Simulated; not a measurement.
Starting geometry of a relaxation of a model of amorphous Ti20O43In2, as a machine-learned potential (CHGNet) left it. It is a model cell: composition and starting density were chosen by hand, and all elements were melted together.

```
In2Ti20O43
1.0
    9.30374     0.00000     0.00000
    0.00000     9.30374     0.00000
    0.00000     0.00000     9.30374
Ti O In
20 43 2
Direct
  0.58613   0.03945   0.42811
  0.32011   0.42700   0.17493
  0.20552   0.00515   0.54304
  0.01389   0.27993   0.11445
  0.71679   0.82282   0.99622
  0.77583   0.22643   0.92591
  0.32693   0.46221   0.50542
  0.08556   0.89303   0.87668
  0.42932   0.35164   0.84624
  0.94998   0.18352   0.43872
  0.03157   0.66723   0.60240
  0.02813   0.58131   0.26896
  0.61593   0.33335   0.23620
  0.55496   0.99931   0.77823
  0.70699   0.68066   0.38887
  0.07280   0.32856   0.71626
  0.35067   0.73263   0.95875
  0.94924   0.61969   0.90943
  0.93121   0.92601   0.23760
  0.51910   0.70516   0.67738
  0.14474   0.22344   0.55439
  0.92713   0.86238   0.00192
  0.76183   0.63480   0.96824
  0.51185   0.85385   0.02589
  0.40185   0.63236   0.52183
  0.01265   0.50525   0.07874
  0.33241   0.61621   0.10709
  0.42078   0.37344   0.33554
  0.44690   0.36330   0.63763
  0.07822   0.02632   0.38818
  0.97526   0.33467   0.30948
  0.15216   0.49841   0.60777
  0.94429   0.49872   0.75873
  0.77006   0.30369   0.10639
  0.54289   0.11994   0.23279
  0.43910   0.14622   0.87615
  0.97277   0.25608   0.90168
  0.60134   0.84109   0.45255
  0.12722   0.01992   0.73746
  0.23612   0.35183   0.83601
  0.91006   0.63035   0.43647
  0.44793   0.59514   0.82934
  0.15131   0.80312   0.54652
  0.68768   0.26564   0.40627
  0.15881   0.69976   0.88212
  0.96630   0.09313   0.13654
  0.81898   0.02902   0.38643
  0.70914   0.04250   0.92674
  0.94786   0.77073   0.75016
  0.67281   0.59509   0.57876
  0.76085   0.81035   0.21359
  0.24013   0.91865   0.00842
  0.47653   0.36948   0.05985
  0.38494   0.03592   0.46972
  0.19689   0.51454   0.33035
  0.88971   0.25736   0.61758
  0.21388   0.25677   0.12931
  0.65682   0.34463   0.82657
  0.66035   0.82052   0.78326
  0.05888   0.76797   0.23976
  0.62064   0.09398   0.62327
  0.40506   0.86937   0.72898
  0.64758   0.53390   0.28070
  0.68628   0.36892   0.60530
  0.38775   0.06523   0.08544
```

Level of theory: PBE, scalar-relativistic without spin-orbit coupling (plane waves to 420 eV, PAW). Sampling: the zone centre alone; Fermi-Dirac width 0.02 eV; no spin polarisation. The cell may change its volume and shape.

Cut-offs for bonds: Ti-Ti 3.12 Å, Ti-O 2.50 Å, Ti-In 3.12 Å, O-O 1.58 Å, O-In 2.50 Å, In-In 3.12 Å. Two cations that share two anions don't count as bonded, nor two that share one unless they lie closer than Ti-Ti 3.04 Å, Ti-In 3.04 Å, In-In 3.04 Å.

Task: What does the relaxation do?

Result: The energy falls by 14 meV/atom in 20 steps, and the largest force component goes from 0.52 to 0.027 eV/Å. The calculation finished and met its thresholds. The volume changes by +1.6 %, to 818.4 Å³ (the energy change holds a step of up to some meV/atom where a fresh plane-wave basis is taken at the new cell). Stress components of up to 0.0 GPa stay. Mean coordination at one set of cut-offs (metal atoms count anions alone where O, N, F or Cl are present): Ti 5.35 to 5.30, O 2.72 to 2.72, In 5.00 to 5.50.

Task: Which 6 atoms move most, and how (Å, apart from the cell's own change and a common shift)?

Result: 
```json
[
 {"atom": "O59", "dx": "-0.01", "dy": "-0.16", "dz": "-0.49"},
 {"atom": "Ti19", "dx": "0.14", "dy": "0.13", "dz": "0.29"},
 {"atom": "In64", "dx": "-0.11", "dy": "-0.33", "dz": "0.01"},
 {"atom": "Ti5", "dx": "0.14", "dy": "0.06", "dz": "0.30"},
 {"atom": "O24", "dx": "0.19", "dy": "-0.05", "dz": "-0.24"},
 {"atom": "O50", "dx": "-0.12", "dy": "-0.24", "dz": "-0.14"}
]
```
